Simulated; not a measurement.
Take MgTe in the wurtzite structure (space group P6_3mc, No. 186; a = 4.609 Å, c = 7.501 Å) as the base.

(Cell as relaxed with PBE.)

Levels (PAW, earlier PAW set): PBE (420 eV, without spin-orbit coupling); PBEsol (420 eV, no spin-orbit coupling).

Each level relaxes its own structure.

```json
[
 {"base": "volume per atom", "PBE": "34.49 Å³", "PBEsol": "33.38 Å³"},
 {"base": "lattice parameter a", "PBE": "4.609 Å", "PBEsol": "4.561 Å"}
]
```

Perturbation: Sb takes the place of Te on all its sites; the structure is relaxed again.

```tsv
quantity	PBE	PBEsol
shortest interatomic distance	2.850 Å	[?]
space group	P6_3/mmc (No. 194)	[?]
```

Problem. Predict the PBEsol column.

Solution. 
- shortest interatomic distance, PBEsol: 2.821 Å
- space group, PBEsol: P6_3/mmc (No. 194)

PBE's shortest interatomic distance lies 0.029 Å above PBEsol's (1.0 %); the two agree on the space group. Neither level is exact; PBEsol is the comparison here, not a measurement.

Stability against distortions was not tested. As relaxed here, MgSb is a hypothetical phase, not in the database extracts checked. The final runs are not spin-polarised.
